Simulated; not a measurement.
Consider CaO in the rock salt structure (space group Fm-3m, No. 225; a = 4.7670 Å). Axes: x, y, z lie along the cube axes.

Now apply this change: strain tensor (xx, yy, zz, yz, xz, xy) = (−0.71, −1.73, −0.43, +0.90, +1.53, +0.75) %; the atoms relax in the strained cell.

Levels (PAW): PBEsol (420 eV, scalar-relativistic without spin-orbit coupling); r2SCAN (500 eV, no spin-orbit coupling); HSE06 (420 eV, no spin-orbit coupling).

At the geometry relaxed with PBEsol, these levels gave the following band gaps, in shuffled order: (a) 4.10 eV, (b) 5.22 eV, (c) 3.45 eV.

Task: Match each gap to its level.

Result: (a) r2SCAN; (b) HSE06; (c) PBEsol.

Single points use the geometry relaxed with PBEsol. HSE06 gaps are upper bounds (no full band path). No phonon test of stability was made. The base started in Cmce and relaxed to Fm-3m at this level.
